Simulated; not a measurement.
# Effect of biaxial strain −2.50 %, plane normal [001], relaxed out of plane on HgSe

The parent structure is HgSe in the zinc blende structure (space group F-43m, No. 216; a = 6.063 Å). Axes: x, y, z lie along the cube axes.

Modification: compressive biaxial strain of 2.50 % in the plane normal to [001], as in epitaxy on a mismatched substrate; the out-of-plane cell vector and the atoms relax.

Calculations: LDA, scalar-relativistic without spin-orbit coupling. Γ-centred 9×9×9 mesh, Fermi–Dirac width 0.05 eV.

```tsv
quantity	base	changed	shift
volume per atom	27.86 Å³	27.49 Å³	-0.37 Å³
space group	F-43m (No. 216)	I-4m2 (No. 119)	–
energy relative to the base (free energy F)	0 meV/atom	+4.5 meV/atom	+4.5 meV/atom
band gap	zero	zero	–
out-of-plane strain (rough)	–	+3.80 %	–
mean in-plane stress (compression positive) (rough)	–	+1.0 GPa	–
```

The mesh was chosen for an insulator and is coarse for the gapless case. Without a gap, meshes like the base's 9×9×9 leave anisotropic stresses uncertain by several tenths of a GPa, and small strain energies with them. Spin-orbit coupling, missing from the scalar runs, can matter with Hg. Whether these cells are dynamically stable was not tested. The final runs are not spin-polarised. The zero gap of unstrained HgSe is a property of the material, a semimetal with inverted bands, and not merely the functional's error.
